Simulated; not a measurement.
An input (plane-wave PAW DFT at the PBE-D3(BJ) level (420 eV), without spin-orbit coupling):

Input:
```yaml
crystal:
  lattice:
    - [1.8347815767, 1.0593116372, 4.9739771859]
    - [-1.8347815767, 1.0593116372, 4.9739771859]
    - [0, -2.1186232744, 4.9739771859]
  atoms:
    - { symbol: F, position: [0.0995523516, 0.0995523516, 0.0995523516] }
    - { symbol: Hg, position: [0.5, 0.5, 0.5] }
    - { symbol: F, position: [0.9004476484, 0.9004476484, 0.9004476484] }
basis: { ecutwfc: 420, ecutrho_ratio: 4, xc_grid: 2, fft_grid_basis: typed }
kpoints: { mp_grid: { grid: [11, 11, 11] } }
hamiltonian:
  xc: pbe
  dispersion: d3bj
  pseudopotentials: { kind: paw }
scf: { occupations: { method: fermi_dirac, width: 0.05 }, convergence: { dr2_threshold: 0.0000000003 } }
output: { forces: true, stress: true }
checkpoint: { write: state.ck, write_every: 1000 }
```

Q: Which set-up lines will the program print for symmetry, k-points, plane waves at Γ and bands?

A: Space group R-3m (ITA 166) with 12 operations, k-points 146 of 1331, 1139 plane waves at Γ, 21 bands.

Relaxations can't break the symmetry they start with, and stability was not tested.
